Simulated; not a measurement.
Start from a 15-atom supercell of CsPbI$_{3}$ in the cubic perovskite structure (space group Pm-3m, No. 221; a = 6.391 Å) at its relaxed geometry.

Method: PBE (PAW; 420 eV plane waves; spin-orbit coupling left out), earlier PAW set.

Base values:

Pressure: 0.0 GPa

The change: a neutral Au on a I site, atoms relaxed at fixed cell, starting from a slightly rattled geometry.

Q: Estimate the effect on the largest displacement of a host atom from its site in the perfect cell, pressure and shift of the substituted atom off its lattice site.

A: The largest displacement of a host atom from its site in the perfect cell amounts to 1.00 Å; the pressure goes from zero to -0.4 GPa; the shift of the substituted atom off its lattice site comes out as 0.81 Å.

The magnetic state is the one reached from the starting moments; the real material's order can differ, and small cells can't hold many antiferromagnetic ones. The cell is small, so the values are those of an ordered compound at a high defect concentration; dilute-limit values will differ. Seeded moments were not kept for Au on a I site. Many cubic perovskites are stable only at high temperature; tilts and polar distortions were not tested. The defect cell is spin-polarised and ends with 0.0 μB. This is not the structure that CsPbI3 has at room temperature and ambient pressure.
